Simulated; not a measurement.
MD summary: NiSi2 near 950 K

System: NiSi2 (fluorite type), cell Si64Ni32, with the crystal as the starting point [in the run: it stayed crystalline; mean temperature 948 K (target 950 K); density 4.52 g/cm³, volume +7 % from the start crystal's].

The numbers are results of PBE (plane waves, PAW), not measurements.

| Quantity | Value |
|---|---|
| number of atoms | 96 |
| time step | 2.0 fs; target pressure 0 GPa |
| sampled time | 7.5 ps (NVE); in preparation the cell's shape was held |
| plane-wave cutoff | 420 eV |
| k-points | one point, (1/4, 1/4, 1/4) |
| Fermi-Dirac width | 0.086 eV |
| spin | not polarised; no spin-orbit coupling |

| Item | Result |
|---|---|
| mean temperature | 948 ± 1 K |
| mean pressure | 0.08 ± 0.02 GPa |
| volume per atom | 14.1 Å³ |
| density | 4.52 g/cm³ |
| first peak of g(Ni-Ni) | 3.89 Å, height 6.1 |
| first peak of g(Ni-Si) | 2.36 Å, height 7.2 |
| first minimum of g(Ni-Si) | near 3.4 Å (within a stretch where g is nil) |
| first peak of g(Si-Si) | 2.73 Å, height 3.1 |
| first minimum of g(Si-Si) | near 3.3 Å |
| coordination of Ni (bonds up to Ni-Si 3.38 Å) | 8.00 (8-fold 100 %) |
| coordination of Si (bonds up to Ni-Si 3.38, Si-Si 3.34 Å) | 10.00 (10-fold 99 %) |
| Ni-Si-Si angle | mean 90°, spread 36°, most frequent near 56° |
| Si-Si-Si angle | mean 106°, spread 33°, most frequent near 88° |
| Ni-Si-Ni angle | mean 109°, spread 6°, most frequent near 110° |
| Si-Ni-Si angle | mean 101°, spread 34°, most frequent near 70° |
| state | no diffusion is seen within 7.5 ps, and the crystal keeps its order |
| mean vibrational (phonon) frequency | 7.3 THz |
| list of vibrational (phonon) peaks (above a quarter of the tallest; of peaks within two resolution widths the taller alone) | 2.7, 5.4, 6.6, 7.8, 8.9 THz (resolution 0.5 THz) |

Preparation at the same level, by Langevin dynamics: warm 0.08 ps with the thermostat going from 1900 to 950 K; settle 1.84 ps at 950 K, volume free; hold 0.35 ps at 950 K. The single k-point off the zone centre breaks the cell's symmetry and adds a spurious shear stress. A crystal that survives a few picoseconds in a small periodic cell needn't be the stable phase at this temperature. Local magnetic moments are left out. On the run's last frame a denser k-mesh moved the forces by 0.050 eV/Å rms, the static pressure by -0.41 GPa and the free energy by -4 meV/atom, which is about how far such values are converged. Warnings of the run: stress scf threshold loose, symmetry auto disabled.

Averages come from a short run of a small periodic cell.
